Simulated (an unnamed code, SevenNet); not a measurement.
For Mo₂N (I4₁/amd, No. 141, 6 atoms in the cell; start mp-27953), the machine-learned potential SevenNet-l3i5 (trained on PBE and PBE+U data) gives:

```
Item                   Value
-------------------  -------
lattice parameter a  4.268 Å
lattice parameter c  8.059 Å
```

Task: What does r²SCAN (PAW; the unnamed code) give for the same quantities?

Result: 
- lattice constant a: 4.255 Å (falls by 0.3 %)
- lattice parameter c: 7.926 Å (decreases by 1.7 %)

Changes are worked out from the printed values.

Unless a cell is named, each level is at its own relaxed cell (SevenNet-l3i5 12.23, r²SCAN 11.96 Å³/atom).

The crystal itself was run without spin with r²SCAN; a magnetic state was not tried in these runs.

Caveats: the relaxation could not lower the start's symmetry, so the cell can be a saddle point above a distorted one (SevenNet-l3i5, r²SCAN). The unnamed code's density-functional and Hartree–Fock values are scalar-relativistic unless marked +SOC, with PAW data made under PBE.

A start named mp-… is a Materials Project structure, which need not be a measured phase.
